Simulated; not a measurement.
Consider the energy of the reaction as written. Reaction: cell B + 2 Co (hcp) + 4 Si (diamond) → cell A. The sign is products less reactants.

Cell A: a periodic stack of CoSi2 and Si layers parallel to (111), with two interfaces, composition Co6Si28, 12.4 Å² in cross-section and 44.3 Å long, its in-plane vectors held at those of CoSi2 (Fm-3m), so that the Si part is strained; spin state with PBE: no moments, k-point mesh 7×7×1.
```yaml
crystal:
  lattice:
    - [3.78976, 0.00000, 0.00000]
    - [-1.89488, 3.28203, 0.00000]
    - [0.00000, 0.00000, 44.33632]
  atoms:
    - { symbol: Si, position: [0.00000, 0.00000, 0.99639] }
    - { symbol: Si, position: [0.33333, 0.66667, 0.01472] }
    - { symbol: Si, position: [0.33333, 0.66667, 0.06803] }
    - { symbol: Si, position: [0.66667, 0.33333, 0.08645] }
    - { symbol: Si, position: [0.66667, 0.33333, 0.13975] }
    - { symbol: Si, position: [0.00000, 0.00000, 0.15817] }
    - { symbol: Si, position: [0.00000, 0.00000, 0.21147] }
    - { symbol: Si, position: [0.33333, 0.66667, 0.22990] }
    - { symbol: Si, position: [0.33333, 0.66667, 0.28320] }
    - { symbol: Si, position: [0.66667, 0.33333, 0.30163] }
    - { symbol: Si, position: [0.66667, 0.33333, 0.35493] }
    - { symbol: Si, position: [0.00000, 0.00000, 0.37335] }
    - { symbol: Si, position: [0.00000, 0.00000, 0.42666] }
    - { symbol: Si, position: [0.33333, 0.66667, 0.44507] }
    - { symbol: Si, position: [0.33333, 0.66667, 0.49839] }
    - { symbol: Si, position: [0.66667, 0.33333, 0.51671] }
    - { symbol: Si, position: [0.66667, 0.33333, 0.57023] }
    - { symbol: Co, position: [0.00000, 0.00000, 0.58451] }
    - { symbol: Si, position: [0.33333, 0.66667, 0.59938] }
    - { symbol: Si, position: [0.00000, 0.00000, 0.63602] }
    - { symbol: Co, position: [0.33333, 0.66667, 0.65155] }
    - { symbol: Si, position: [0.66667, 0.33333, 0.66952] }
    - { symbol: Si, position: [0.33333, 0.66667, 0.70443] }
    - { symbol: Co, position: [0.66667, 0.33333, 0.72161] }
    - { symbol: Si, position: [0.00000, 0.00000, 0.73905] }
    - { symbol: Si, position: [0.66667, 0.33333, 0.77406] }
    - { symbol: Co, position: [0.00000, 0.00000, 0.79149] }
    - { symbol: Si, position: [0.33333, 0.66667, 0.80867] }
    - { symbol: Si, position: [0.00000, 0.00000, 0.84358] }
    - { symbol: Co, position: [0.33333, 0.66667, 0.86155] }
    - { symbol: Si, position: [0.66667, 0.33333, 0.87708] }
    - { symbol: Si, position: [0.33333, 0.66667, 0.91373] }
    - { symbol: Co, position: [0.66667, 0.33333, 0.92860] }
    - { symbol: Si, position: [0.00000, 0.00000, 0.94287] }
```

Cell B: a periodic stack of composition Co4Si24, 3.09 g/cm³, strained in plane, with a, b and their angle held at those of Si (diamond, Fd-3m); spin state with PBE: no moments, k-point mesh 9×9×1.
```
CELL_PARAMETERS angstrom
      3.86787     0.00000     0.00000
     -1.93393     3.34967     0.00005
      0.00000     2.23363    37.78839
ATOMIC_POSITIONS crystal
  Si 0.00164 0.00328 0.99508
  Si 0.32807 0.65613 0.01578
  Si 0.30717 0.61434 0.07846
  Si 0.63356 0.26711 0.09930
  Si 0.61267 0.22534 0.16199
  Si 0.93904 0.87807 0.18287
  Si 0.91814 0.83628 0.24555
  Si 0.24451 0.48902 0.26644
  Si 0.22364 0.44727 0.32912
  Si 0.55000 0.10001 0.35001
  Si 0.52911 0.05822 0.41269
  Si 0.85548 0.71096 0.43357
  Si 0.83459 0.66918 0.49626
  Si 0.16098 0.32195 0.51710
  Si 0.14008 0.28016 0.57978
  Si 0.46651 0.93302 0.60048
  Si 0.44564 0.89128 0.66339
  Co 0.77357 0.54713 0.67961
  Si 0.10155 0.20310 0.69564
  Si 0.75346 0.50692 0.73970
  Co 0.08101 0.16203 0.75702
  Si 0.40766 0.81531 0.77707
  Si 0.06049 0.12098 0.81849
  Co 0.38713 0.77427 0.83854
  Si 0.71469 0.42937 0.85586
  Si 0.36660 0.73320 0.89992
  Co 0.69458 0.38916 0.91595
  Si 0.02251 0.04501 0.93217
```

Reference: Co (hcp, P6₃/mmc), 2 atoms in the cell; spin state with PBE: parallel moments, net moment 3.2 μB a cell, k-point mesh 30×30×16 on the run's own vectors. Conventional cell: a = 2.4934 Å, b = 2.4934 Å, c = 4.0369 Å, α = 90.00°, β = 90.00°, γ = 120.00°.

Reference: Si (diamond, Fd-3m), 2 atoms in the cell, a perfect, unstrained crystal on its own PBE lattice, which matches cell B's in plane but not cell A's, k-point mesh 9×9×9 on the run's own vectors.

Computed with an electronic-structure code (plane waves, PAW), the program's default PAW set, cutoff 420 eV, 500 eV for r2SCAN. The structures are at rest with PBE, within the held lattices; other levels are single points on them. Neutral cells; Fermi-Dirac smearing of at most 0.10 eV in the solids, energies taken to zero width. The lattices are those relaxed with PBE or held as stated, so at other levels the solids can be strained, which adds to the spread. Larger cells are relaxed from a start prepared with the learned potential CHGNet, on a coarser mesh till forces fall under 0.03 eV/Å, which some starts already meet. A dispersion term (D3(BJ), or D4 for r2SCAN) was computed beside these levels and is taken off wherever the name lacks it. No zero-point or thermal terms. No structure search was made; lower ones may exist. No search over spin orders was made beyond those shown. No correction for cell size. The state moves with the level: Co (hcp) has a net moment of 3.5 μB with r2SCAN and 3.2 μB with PBE. The cells' k-point meshes differ in density, so the last digit is unsettled. Cell A has symmetry P-3m1 and got no random move, so less symmetric positions, which may lie lower, weren't tried. Cell B has symmetry C2/m, very close to R-3m, and got no random move, so less symmetric positions, which may lie lower, weren't tried.

**Question.** What is the computed value (PBE)?

**Answer.** -2.51 eV, for cell B + 2 Co (hcp) + 4 Si (diamond) → cell A.

**Question.** What do the other levels give, and how wide is the spread?

**Answer.** 
```tsv
Method	value (eV)	less PBE
r2SCAN	-2.36	0.15
```

The levels span 0.15 eV, from PBE (-2.51) to r2SCAN (-2.36).

The program is a first-principles code.
